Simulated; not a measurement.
## The (110) surface of rutile SnO2 in its 1x1 cell (cut with top plane O, bottom plane O), outermost plane spacing 1.32 Å in the ideal cut

Computed with PBE (plane waves to 420 eV, PAW).

Set-up: 24 atoms, O16Sn8, 12.9 Å thick at the start; mesh 8x4x1; 0.025 eV smearing; dipole correction on; all atoms relaxed; symmetry of the start imposed; no spin, no spin-orbit, no U.

```json
{
  "surface energy (mean of both faces)": "0.96 J/m²",
  "surface_energy_before_relaxation": "1.34 J/m²",
  "ionisation potential (bulk valence edge below the top vacuum level)": "7.75 eV",
  "electron affinity (the ionisation potential less the bulk band gap)": "7.07 eV",
  "gap_of_the_slab_on_its_k_mesh": "0.75 eV",
  "highest_filled_level_below_the_top_vacuum_level": "7.48 eV",
  "energy_released_by_relaxation": "1.05 eV",
  "cost": "about 12 core-minutes (a rough figure)"
}
```
